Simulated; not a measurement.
ZnO under load (space group P6_3mc), PBEsol with spin-orbit coupling, rigid bands. Condition of this run: uniaxial stress zz = 2 GPa (compression positive) (the target of the relaxation). Band gap 0.72 eV, N_c = 1.43e18 cm⁻³ and N_v = 7.36e19 cm⁻³ at 300 K, conductivity masses along y (a = (3.25, 0.00, 0.00) Å; b = (-1.62, 2.81, 0.00) Å; c = (0.00, 0.00, 5.14) Å) of 0.154 mₑ (electrons) and 1.77 mₑ (holes). Take k_BT = 0.02585 eV.

Problem. What built-in voltage has an abrupt junction with N_A = 1e16 and N_D = 1e17 cm⁻³, all dopants ionised?

Solution. V_bi = E_g/e − (k_BT/e) ln(N_c N_v/(N_A N_D)) = 0.72 − 0.02585 × 11.56 = 0.42 V, for the computed gap.

Problem. What thermal injection velocity √(2k_BT/πm) limits a ballistic channel along the direction named?

Solution. 1.37e7 cm/s for electrons and 4.04e6 cm/s for holes, a ratio of √(m_h/m_e) = 3.39, for dilute carriers.

Problem. Find the intrinsic carrier density and the intrinsic Fermi level.

Solution. n_i = √(N_c N_v) exp(−E_g/2k_BT) = 1.03e19 × exp(−13.93) = 9.2e12 cm⁻³. The level lies (k_BT/2) ln(N_v/N_c) = 51 meV from mid-gap (positive towards the conduction band). Each 0.1 eV added to the gap lowers n_i by a factor of 6.9.

Rigid bands with the computed gap; masses take one relaxation time for all states.
